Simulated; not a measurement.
Cost and result by functional for the adsorption energy of OH on monolayer 1H MoS2, one in a 3x3 cell, started at the site 'top S', in the program (plane waves, PAW). Single points on the PBE structure, on one kind of machine; costs are rough ratios of the slab run's core time (references not counted) to the cheapest single point. r2SCAN's cost holds its higher cutoff (500 against 420 eV). Differences are taken against r2SCAN for comparison alone: no measured value is at hand, so the table doesn't rank accuracy. The points keep PBE's geometry, so the relaxation of a polaron and the settling of charge on one site are left out.

Slab: 29 atoms; k 2x2x1, smearing 0.01 eV, dipole-corrected; 1 atoms held, the rest relaxed; no symmetry held; spin-polarised, ending with about 1.0 μB a cell; orders that need a larger cell were not tried, no spin-orbit, no U, no dispersion correction. At the end it is bonded to S. In PBE it is, or lies within 0.03 eV of, the lowest of the starts that converged. These notes are the PBE run's. RPBE: The program's check for a lower electronic state was not made. r2SCAN: The program's check for a lower electronic state was not made. Adsorption energies are against H2O(g) − ½ H2(g). A negative adsorption energy means that the adsorbate is more stable on the surface than in its reference.

```
functional                     relative cost  adsorption energy (eV)  less r2SCAN (eV)
-----------------------------  -------------  ----------------------  ----------------
RPBE                                       1                    2.59              0.06
r2SCAN                                     2                    2.53              0.00
PBE (the relaxed run's value)              –                    2.48             -0.05
```

The values span 0.11 eV, while the single points' costs differ by a factor of roughly 2. Differences are of unrounded values.

The program is a quantum-chemistry and plane-wave code.
